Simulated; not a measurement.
This concerns the energy of the free Si(111) sheet (cell A) over Si (diamond, Fd-3m). Reaction: 2 Si (diamond) → cell A. A negative value means that the right-hand side lies lower. The value is per atom of the right-hand side.

Cell A: a sheet of composition Si2 laid out as a (111) plane of Si (diamond, Fd-3m), 2 atoms, hexagonal cell of 3.87 Å (13.0 Å²), symmetry P-3m1 within 0.02 Å, 0.4 Å thick under 16 Å of vacuum, in-plane vectors held at the crystal's; planes from bottom to top: Si2; all atoms within 0.5 Å of the crystal's sites, in a cell too small to show a reconstruction, which faces of such crystals often take at lower energy; a model cell; spin state with PBE: run without spin, k-point mesh 9×9×1.
```
Si
1.0
    3.86767     0.00000     0.00000
   -1.93383     3.34950     0.00000
    0.00000     0.00000    16.44973
Si
2
Direct
  0.33333   0.66667   0.51367
  0.66667   0.33333   0.48633
```

Reference: Si (diamond, Fd-3m), 2 atoms in the cell, the relaxed perfect crystal repeated, atoms not moved again, k-point mesh 9×9×9 on the run's own vectors.

All numbers come from an electronic-structure code, plane waves with PAW, its PAW set soft_1, cutoff 420 eV, 500 eV for r2SCAN. The structures are at rest with PBE, within the held lattices; other levels are single points on them. HSE06 runs on coarser k-point meshes, mended by the PBE difference between the two meshes. Neutral cells; Fermi-Dirac smearing of at most 0.05 eV in the solids, energies taken to zero width. The lattices are those relaxed with PBE or held as stated, so at other levels the solids can be strained, which adds to the spread. A dispersion term (D3(BJ), or D4 for r2SCAN) was computed beside these levels and is taken off wherever the name lacks it. Space groups of crystals are read within 0.01 Å. Static lattices, no vibrational contributions. Cell A is buckled silicene, a semimetal whose bands touch at the K point: it shows partly filled levels with PBE, whose 9×9×1 mesh contains K, and none with HSE06 only because the 5×5×1 mesh of that run misses K. Cell A has symmetry P-3m1 within 0.02 Å and got no random move, so less symmetric positions, which may lie lower, weren't tried.

### Question
Give the value at the level r2SCAN.

### Answer
713 meV/atom, for 2 Si (diamond) → cell A.

### Question
What do the other levels give, and how wide is the spread?

### Answer
```json
[
 {"Level": "PBE", "value (meV/atom)": "642", "less r2SCAN": "-71"},
 {"Level": "HSE06", "value (meV/atom)": "730", "less r2SCAN": "17"}
]
```

The levels shown span 88 meV/atom, from PBE (642) to HSE06 (730).
